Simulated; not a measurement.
A periodic model of molten Si18O26C12H24: The frame is taken from the liquid, at a set temperature of 2200 K (mean kinetic temperature of the stretch 2315 K), run with the CHGNet potential and a short-range wall. O atoms were pushed apart under 1.9 Å during the dynamics, to hinder bonds among them. The volume is set by the preparation, not predicted. It is a model cell: composition and starting density were chosen by hand, and all elements were melted together. Levels lie close to the Fermi energy in this frame, and no moments were tried. The stretch lasted under a few ps.

```xyz
80
Lattice="10.6456 0.0000 0.0000 0.0000 10.6456 0.0000 0.0000 0.0000 10.6456" Properties=species:S:1:pos:R:3 pbc="T T T"
Si     4.1382     5.6890     8.7788
Si     3.6382     0.9324     8.7011
Si     1.7838     9.9326     5.7546
Si     5.4605     6.2947     3.5066
Si     1.9687     2.9915     1.8100
Si    10.2379     0.9777     0.2540
Si    10.2084     0.9660     7.0184
Si     4.8966    10.4671     2.3350
Si     6.9828    10.3916     4.6251
Si     0.6981     9.2526     1.6176
Si     2.8973     8.4312     3.5518
Si     4.2751     3.5102    10.3841
Si     1.2095     4.0259     5.2297
Si     8.9828     7.9013    10.0137
Si     0.1436     7.1108     1.9887
Si     0.0074     8.5034     7.2440
Si    10.0837     1.5824     4.7142
Si     7.9528     7.6164     3.8594
O      6.4026    10.3321     3.0192
O     10.0214     9.0202     3.0196
O      5.5903     4.7609     4.2427
O      4.0358     6.9880     3.6025
O     10.2211     7.7364     0.5616
O      6.7171     6.0265     6.0142
O      2.2473     6.2436     6.8649
O      9.0569     2.3092     0.3422
O      9.3619     7.8390     8.3476
O      0.9162     2.5940     4.7138
O      1.7291     8.6730     9.7364
O      6.4939     7.5016     3.3156
O      3.8594     2.1372     7.1987
O      2.7047     3.6061     0.3123
O      5.3313     5.9091     7.5925
O      4.8128     4.3297     8.9475
O      7.3078     1.8897     9.4544
O      8.7530     4.6051     7.5202
O      8.3546     2.1133     4.8951
O      7.7516     8.9325     9.7912
O      2.3792     8.5972     5.0105
O      3.8580     9.6735     3.1191
O      5.4596     2.0261     4.2279
O      9.6186     9.8961     6.8033
O      8.2070     9.2296     4.6240
O      2.6115     3.0642     3.4269
C      4.3362     1.8660     4.6679
C      2.8371     9.2285    10.2044
C      9.4599     5.0003     6.6938
C      2.6879     6.4439     8.1316
C      9.3901     8.0264     2.4575
C      0.9592     0.3527     1.6605
C      6.3034     6.2736     7.1576
C      1.6683     7.7907     2.3071
C      7.7064    10.1550    10.3575
C      3.5784     1.8638     5.7946
C      8.5537     2.1146     9.6465
C     10.2210     4.9770     5.5884
H      0.5402     0.7926     9.8563
H      1.9137     0.4744     0.9649
H      4.8437     1.2554     1.9526
H      2.1968     7.1133     8.5498
H      2.0570     3.9911     6.2397
H      3.8419     8.7796     9.8797
H      1.1394     1.0074     2.4358
H      7.1744    10.1895     0.6008
H     10.2043     6.0866     5.2971
H      9.3806     1.7589     8.9035
H      9.8255     0.5002     3.6179
H      7.8438     1.9434     4.0981
H      3.4004     2.3017     3.6904
H      7.8174     0.2260     9.6342
H      3.4934     6.7367    10.2109
H      4.6681     1.7964    10.1804
H      8.4461     6.7265     9.8391
H      6.5095     4.5558     4.2079
H      6.9973     6.9532     7.8908
H      2.8709     0.8356     5.7022
H      4.6117     4.6629     0.7113
H      3.4256     7.5652     1.1565
H      2.3482    10.6203     8.4204
H      2.8234     7.1917     0.9123
```

Method: PBE, scalar-relativistic without spin-orbit coupling (plane waves to 420 eV, PAW). Sampling: the zone centre alone; Fermi-Dirac width 0.1 eV; no spin polarisation. One k-point is coarse where levels lie close to the Fermi energy, as here: forces can move by some tenths of an eV/Å on a denser mesh.

### Question
What static pressure (without the ions' kinetic part) does the frame have on this sampling and cutoff?

### Answer
3.04 GPa

### Question
Which atoms bear the largest forces, and how large is the r.m.s. force component?

### Answer
C51 (14.76 eV/Å along [0.88, 0.41, -0.23]), O33 (12.94 eV/Å along [-0.93, -0.22, 0.31]), C48 (12.84 eV/Å along [0.08, -0.52, -0.85]), H60 (8.89 eV/Å along [-0.48, 0.70, 0.53]), C49 (7.44 eV/Å along [-0.70, -0.04, 0.71]), Si15 (7.44 eV/Å along [0.08, -0.99, 0.13]), O34 (6.74 eV/Å along [-0.08, -0.91, 0.41]), O28 (6.28 eV/Å along [-0.75, -0.66, -0.10]). The r.m.s. component is 2.49 eV/Å.
